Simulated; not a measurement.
Consider the following.

```
CELL_PARAMETERS angstrom
      2.63289     0.00000     0.00000
     -1.31645     2.28015     0.00000
      0.00000     0.00000     4.14720
ATOMIC_POSITIONS crystal
  Ru 0.33333 0.66667 0.75000
  Ru 0.66667 0.33333 0.25000
```

No spin polarisation.

Level of theory: plane-wave PAW DFT at the r2SCAN level (unnamed code 500 eV), spin-orbit coupling left out. k-mesh 20×20×11 (Γ-centred); smearing 0.05 eV (Fermi–Dirac).

Question: Estimate the pressure (mean of the normal stresses, compression positive).

Answer: 33.1 GPa.

Question: What space group does the calculation give?

Answer: P6_3/mmc (No. 194).

Question: What is the computed band gap?

Answer: Zero.

The cells carry an imposed strain or load. Whether these cells are dynamically stable was not tested. All final runs are without spin polarisation. The cell was made from Ru in the hcp (Mg type) structure (space group P6_3/mmc, No. 194) by this change: isotropic strain −2.65 %.
